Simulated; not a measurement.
**PBE against r2SCAN: KBr, biaxial strain −1.34 %, plane normal [110], relaxed out of plane**

Take KBr in the rock salt structure (space group Fm-3m, No. 225; a = 6.705 Å) as the base. Axes: x, y, z lie along the cube axes.

(Cell as relaxed with PBE.)

Levels (PAW): PBE (420 eV, without spin-orbit coupling); r2SCAN (500 eV, without spin-orbit coupling).

Each level relaxes its own structure.

```json
[
 {"base": "volume per atom", "PBE": "37.68 Å³", "r2SCAN": "36.07 Å³"},
 {"base": "lattice parameter a", "PBE": "6.705 Å", "r2SCAN": "6.608 Å"},
 {"base": "band gap", "PBE": "4.31 eV", "r2SCAN": "5.07 eV"}
]
```

One thing is altered: compressive biaxial strain of 1.34 % in the plane normal to [110], as in epitaxy on a mismatched substrate; the out-of-plane cell vector and the atoms relax.

| quantity | PBE | r2SCAN |
|---|---|---|
| electron mass | 0.39 mₑ (at Γ) | ? |
| shortest interatomic distance | 3.308 Å | ? |
| out-of-plane strain | +1.06 % | ? |

**Question.** What does r2SCAN give?

**Answer.** 
- electron mass, r2SCAN: 0.38 mₑ (at Γ)
- shortest interatomic distance, r2SCAN: 3.260 Å
- out-of-plane strain, r2SCAN: +1.08 %

PBE's shortest interatomic distance lies 0.048 Å above r2SCAN's (1.5 %). Neither level is exact; r2SCAN is the comparison here, not a measurement.

Effective masses come from finite differences of ±0.01 Å⁻¹. No phonon test of stability was made.
